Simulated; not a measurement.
## Element substitutions in SiSe2

The reference is SiSe₂ (space group Ibam, No. 72; made of chains).

SiSe2 has the orthorhombic space group Ibam (No. 72), Pearson symbol oI12. Cell: a = 6.3014 Å, b = 9.3016 Å, c = 5.8556 Å, α = 90.00°, β = 90.00°, γ = 90.00°. Se on 8j is coordinated by 2 Si at 2.289 Å (bent). Si on 4a has 4 Se at 2.289 Å (tetrahedral). (Neighbours: up to the widest gap in distance over summed covalent radii, below 1.35, at either atom.)
(The calculation used a cell of 6 atoms; values per cell refer to that cell.)

Each row replaces one element on all its sites; cell and atoms are relaxed.

Calculations: unnamed code, PBEsol, PAW, cutoff 420 eV, no SOC.

```
case     band gap  shortest interatomic distance
-------  --------  -----------------------------
base      1.65 eV                        2.289 Å
Si → Mn      zero                        2.215 Å
Si → Ru      zero                        2.329 Å
Se → Br       ___                            ___
```

### Question
Complete the table.

### Answer

- Se → Br, band gap: 1.44 eV
- Se → Br, shortest interatomic distance: 2.646 Å

The magnetic state is the one reached from the starting moments; the real material's order can differ, and small cells can't hold many antiferromagnetic ones. Whether these cells are dynamically stable was not tested. As relaxed here, MnSe2, RuSe2 and SiBr2 are hypothetical phases, not in the database extracts checked. Spin-polarised in the final run: MnSe2; the other runs are not. No dispersion term is included in the PBEsol runs. RuSe2 has a high density of states at the Fermi level and may be magnetic at this level.
